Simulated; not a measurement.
## AlHO2: pressure series

The reference is AlHO2 (space group Pnnm, No. 58; a cell from a computed database, its experimental status unchecked).

```
AlHO2
1.0
    4.15990     0.00000     0.00000
    0.00000     4.69434     0.00000
    0.00000     0.00000     2.84000
Al H O
2 2 4
Direct
  0.50000   0.50000   0.50000
  0.00000   0.00000   0.00000
  0.50000   0.00000   0.50000
  0.00000   0.50000   0.00000
  0.73944   0.14635   0.50000
  0.26056   0.85365   0.50000
  0.23944   0.35365   0.00000
  0.76056   0.64635   0.00000
```

Cell and atoms are relaxed at each pressure within Pnnm symmetry, which holds each hydrogen midway between two oxygens. In δ-AlOOH, the real phase of this framework, the hydrogens sit off-centre at low pressure and centre only under compression, so the low-pressure rows and the fitted B₀ describe the symmetric structure, not that phase.

Computed with PBEsol/PAW, no spin-orbit coupling.

```json
[
 {"pressure (GPa)": "-2", "volume per atom (Å³/atom)": "6.997"},
 {"pressure (GPa)": "-1", "volume per atom (Å³/atom)": "6.964"},
 {"pressure (GPa)": "0", "volume per atom (Å³/atom)": "6.932"},
 {"pressure (GPa)": "0.3", "volume per atom (Å³/atom)": "6.923"},
 {"pressure (GPa)": "0.7", "volume per atom (Å³/atom)": "?"},
 {"pressure (GPa)": "1.5", "volume per atom (Å³/atom)": "6.886"},
 {"pressure (GPa)": "3", "volume per atom (Å³/atom)": "6.841"},
 {"pressure (GPa)": "5", "volume per atom (Å³/atom)": "6.783"},
 {"pressure (GPa)": "10", "volume per atom (Å³/atom)": "6.648"}
]
```

Fit the third-order Birch–Murnaghan form P(V) = (3B₀/2)[(V₀/V)^(7/3) − (V₀/V)^(5/3)]·[1 + (3/4)(B₀′ − 4)((V₀/V)^(2/3) − 1)] (squares taken in P) to the rows shown and predict the withheld row.

Least squares on the printed values gives V₀ = 6.932 Å³/atom, B₀ = 220 GPa, B₀′ = 3.9; this predicts 6.910 Å³/atom, and the run gives 6.911 Å³/atom, in agreement.

Load acts through the strain it causes; cell and atoms are relaxed under it. Stability against distortions was not tested. Competing high-pressure phases were not computed.
